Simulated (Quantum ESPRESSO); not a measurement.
σyy against uniaxial strain in zinc-blende AlN (space group 216): C12 (Quantum ESPRESSO, PBE)

```
AlN
1.0
    0.00000     2.20333     2.20333
    2.17028     0.00000     2.20333
    2.17028     2.20333     0.00000
Al N
1 1
Direct
  0.00000   0.00000   0.00000
  0.75000   0.75000   0.75000
```

Level of theory: PBE, GBRV 1.5 ultrasoft (PBE) pseudopotentials (plane waves; Quantum ESPRESSO 7.5). Settings: ecutwfc = 52 Ry; ecutrho = 260 Ry; occupations = smearing; smearing = fermi-dirac; degauss = 0.000734986 Ry; potentials = {Al: al_pbe_v1.uspp.F.UPF, N: n_pbe_v1.2.uspp.F.UPF}; K_POINTS = automatic 14 14 14 0 0 0; conv_thr = 1e-10 Ry; mixing_beta = 0.7. The cell above is the first row's. The rows stretch one cube axis (x) by the strain ε and hold the other two. Stress is positive in tension. In all rows fractional positions and the k mesh are held.

| ε (%) | σyy (GPa) |
|---|---|
| -1.5 | -2.23 |
| -1.0 | -1.42 |
| -0.5 | -0.64 |
| 0.0 | 0.12 |
| 0.5 | 0.85 |
| 1.0 | 1.55 |
| 1.5 | 2.22 |
| 2.0 | ? |

Fit σyy of the 7 rows that show it with a parabola. Least squares gives σyy = 0.120 + 1.4843·ε - 0.0552·ε². Residuals (row less fit): 0.001, -0.001, -0.004, 0.000, 0.002, 0.001, -0.002; standard error 0.003 (degrees of freedom: 4). The slope at ε = 0, 1.4843 GPa per cent, gives C12 ≈ 100 × 1.4843 = 148 GPa, for the static lattice.

Predict the withheld σyy at ε = 2.0 from the fit, and compare with the calculation.

σyy = 0.120 + 1.4843 × 2.0 - 0.0552 × 2.0² = 2.868 GPa. The calculation gives 2.87 GPa, which the fit meets to the printed digits. The row lies outside the fitted rows, so this is an extrapolation.

Carrying the step between the two nearest rows on in a straight line would have given 2.89, off by 0.02; series whose last step already gives the withheld value aren't shown. The reference cell has the volume at which an earlier scan in this program and functional put its minimum by a fit. This is a metastable polymorph. The runs keep the symmetry of the cell, so they don't test it for distortions. The unstrained cell stands at a pressure of -0.12 GPa, and the constants belong to that pressure. By symmetry this strain leaves no force on the atoms; the largest in the rows is 0.000 eV/Å. Cutoffs and mesh are single choices, not tested for convergence of this quantity. Series with a scatter that would blur these digits, or in which a gap closes, are not shown. Strain series were run only where this level's volume lies within 10 % of a first guess from the measured size.
